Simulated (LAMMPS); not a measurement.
An MD run on Ge (diamond structure), 4096 atoms, at 1270 K and 0 GPa, heated as the crystal.

Level of theory: classical MD, pair style tersoff, file SiCGe.tersoff (SiCGe.tersoff-Si(D)-Ge); code LAMMPS.

Starting crystal:

Space group Fd-3m, origin choice 1 (No. 227); a = 5.6580 Å, b = 5.6580 Å, c = 5.6580 Å, α = 90.00°, β = 90.00°, γ = 90.00°

```json
[
 {"atom": "Ge", "site": "8b", "symmetry": "-43m", "x": "0.5000", "y": "0.5000", "z": "0.5000"}
]
```

Question: What does the simulation give for the enthalpy per atom, the first peak of g(r), the state found, the mean frequency of the velocity spectrum?

Answer: enthalpy per atom: -3.5110 ± 0.0002 eV; first peak of g(r): 2.46 Å, height 4.4; state found: crystal; no diffusion seen in 30 ps (real germanium is already liquid at this temperature, and so short a run from a perfect crystal can't tell a stable solid from a superheated one); mean frequency of the velocity spectrum: 6.3 THz.
